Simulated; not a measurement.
Start of a relaxation of zinc blende InP, (111) cell, strained to Ge (held in plane at the lattice of Ge):

```
CELL_PARAMETERS angstrom
      4.07496     0.00000     0.00000
     -2.03748     3.52902     0.00000
      0.00000     0.00000    10.56086
ATOMIC_POSITIONS crystal
  In 0.00000 0.00000 0.00000
  P  0.00000 0.00000 0.25000
  In 0.33333 0.66667 0.33333
  P  0.33333 0.66667 0.58333
  In 0.66667 0.33333 0.66667
  P  0.66667 0.33333 0.91667
```

Computed with PBE (plane waves to 420 eV, PAW). Spin–orbit coupling is left out. Its k-point mesh 9×9×3, Fermi–Dirac width 0.01 eV.

Held fixed: cell quantities a, b, angles; free forces relaxed under 0.01 eV/Å.

Problem. What does it relax into, and how much energy is released?

Solution. The energy falls by 0.048 eV, and the end has space group R3m, which the start had and the run cannot lower.

```
CELL_PARAMETERS angstrom
      4.07496     0.00000     0.00000
     -2.03748     3.52902     0.00000
      0.00000     0.00000    10.52131
ATOMIC_POSITIONS crystal
  In 0.00000 0.00000 0.00296
  P  0.00000 0.00000 0.24704
  In 0.33333 0.66667 0.33629
  P  0.33333 0.66667 0.58038
  In 0.66667 0.33333 0.66962
  P  0.66667 0.33333 0.91371
```
